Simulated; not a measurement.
The reference is GaP in the zinc blende structure (space group F-43m, No. 216; a = 5.438 Å).

The other end (x = 1) is InP in the zinc blende structure (space group F-43m, No. 216): 25.39 Å³/atom, gap 0.57 eV.

Computed with PBEsol, no spin-orbit coupling.

Before the change:

```
Item                            Value
---------  --------------------------
Hole mass  0.11, 0.37, 0.37 mₑ (at Γ)
Band gap                      1.45 eV
```

Now apply this change: a fraction x = 0.75 of the Ga sites is given to In, ordered in a cell of 8 atoms (starting symmetry P-43m) and fully relaxed.

Tabulated Pauling electronegativity and covalent radius: Ga 1.81, 1.22 Å; In 1.78, 1.42 Å.

Starting cell:

```xyz
8
Lattice="-5.7744 0.0000 0.0000 0.0000 -5.7744 0.0000 0.0000 0.0000 5.7744" Properties=species:S:1:pos:R:3 pbc="T T T"
P     -1.4436    -1.4436     4.3308
P     -4.3308    -1.4436     1.4436
P     -1.4436    -4.3308     1.4436
P     -4.3308    -4.3308     4.3308
Ga     0.0000     0.0000     0.0000
In    -2.8872    -5.7744     2.8872
In    -5.7744    -2.8872     2.8872
In    -2.8872    -2.8872     0.0000
```

**Question.** What does the calculation give for the deviation of the volume from the linear after the change?

**Answer.** The deviation of the volume from the linear (Vegard-type) interpolation is -0.4 %.

**Question.** What does the calculation give for the hole mass after the change?

**Answer.** The hole mass (degenerate bands, along [100]) changes from 0.11, 0.37, 0.37 mₑ (at Γ) to 0.061, 0.49, 0.49 mₑ (at Γ).

**Question.** What happens to the mean first-shell distances?

**Answer.** The mean first-shell distances is Ga–P 2.388 Å (end compound 2.355 Å), In–P 2.536 Å (end compound 2.545 Å).

**Question.** Predict the new band gap.

**Answer.** The band gap falls by 0.687 eV, from 1.45 eV to 0.77 eV.

These are small ordered cells, not random alloys; other orderings at the same x differ. Effective masses come from finite differences of ±0.01 Å⁻¹. Stability against distortions was not tested.
